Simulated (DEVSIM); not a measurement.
System: Schottky contact on n-type GaP, at 300 K.

```csv
layer (left to right),material,thickness (μm),Nd (cm⁻³),τn (s),τp (s)
1,GaP,1.00,2.3e15,2.5e-6,2.5e-6
```

Left contact: Schottky, work function 5.54 eV, emission velocity 1.2e7 cm/s. Right contact: ohmic. Voltage is applied to the left contact. Recombination: SRH at mid-gap. Mobility is constant in doping.

This is a model device: material constants are rounded textbook-type values typed into the input, and sizes, dopings and lifetimes were drawn at random. Values at 300 K.

| parameter | GaP |
|---|---|
| gap (eV) | 2.26 |
| affinity (eV) | 3.8 |
| permittivity | 11.1 |
| Nc (cm⁻³) | 1.8e19 |
| Nv (cm⁻³) | 1.9e19 |
| μn (cm²/Vs) | 250 |
| μp (cm²/Vs) | 150 |

Model (solved in DEVSIM): 1D drift-diffusion, Boltzmann statistics, complete ionisation; no tunnelling, impact ionisation, image-force lowering or self-heating. Metal contacts follow the ideal Schottky-Mott rule: no Fermi-level pinning, no interface dipoles.

The doping Nd of layer 1 was swept, all else fixed.

```csv
doping Nd of layer 1 (cm^-3),largest field in the device at zero bias (V/cm),dark forward voltage at 1 A/cm² (V),potential step across the device at zero bias (V)
6.9e13,15000,1.431,1.418
2.3e14,16000,1.390,1.449
6.9e14,20000,1.362,1.477
2.3e15,33000,1.340,1.508
6.9e15,58000,1.325,1.537
2.3e16,110000,1.312,1.568
6.9e16,190000,1.304,1.596
```

From the first row to the last the largest field in the device at zero bias goes from 15000 to 190000. From the first row to the last the dark forward voltage at 1 A/cm² goes from 1.431 to 1.304.
